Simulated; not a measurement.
Base system: HfO₂ in the fluorite structure (space group Fm-3m, No. 225; a = 5.0981 Å). Axes: x, y, z lie along the cube axes.

The values are results of PBE, no spin-orbit coupling, earlier PAW set, not measurements.

Before the change:

```
Quantity                         Value
-----------------------------  -------
Shortest interatomic distance  2.208 Å
Band gap                       3.75 eV
```

One thing is altered: a free-standing slab of 2 layers (6 atoms, 3 a layer) is cut normal to [111], with 15 Å of vacuum and the in-plane cell held at bulk.

Problem. Predict the new shortest interatomic distance.

Solution. The shortest interatomic distance shrinks by 0.1045 Å, from 2.208 Å to 2.103 Å.

Problem. Predict the new band gap.

Solution. The band gap rises by 0.63 eV to 4.38 eV.

Problem. How does this affect the excess energy per area of both faces?

Solution. The excess energy per area of both faces (slab less bulk energy over the cell's area: twice a surface energy) amounts to 1.67 J/m².

Problem. Estimate the effect on the gap character.

Solution. The gap character comes out as indirect, k = (0, 0.364, 0) in the run's primitive reciprocal basis → Γ.

The excess energy carries the mismatch between the slab's and the bulk's meshes. With Hf present, leaving out spin-orbit coupling can change the band edges. Whether these cells are dynamically stable was not tested. This is not the structure that HfO2 has at room temperature and ambient pressure. Labels are those of the standard path for the cell's own space group.
